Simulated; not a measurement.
Consider InBi in the zinc blende structure (space group F-43m, No. 216; a = 6.7219 Å; a cell from a computed database, its experimental status unchecked).

The values are results of PBEsol (PAW; 420 eV plane waves; without spin-orbit coupling), earlier PAW set, not measurements.

One change was made to it. Results:

```csv
quantity,base,after
shortest interatomic distance,2.911 Å,2.858 Å
density,7.08 g/cm³,7.42 g/cm³
```

Task: Which change produced these results?
A. Bi → Ru
B. In → P
C. In → Cd

Result: C, In → Cd. For comparison, the shortest interatomic distance in the other runs: Bi → Ru gives 2.559 Å; In → P gives 2.774 Å.

Stability against distortions was not tested. As relaxed here, CdBi, InRu and BiP are hypothetical phases, not in the database extracts checked. All final runs are without spin polarisation. An odd electron count without spin: CdBi and InRu. InRu has a high density of states at the Fermi level and may be magnetic at this level.
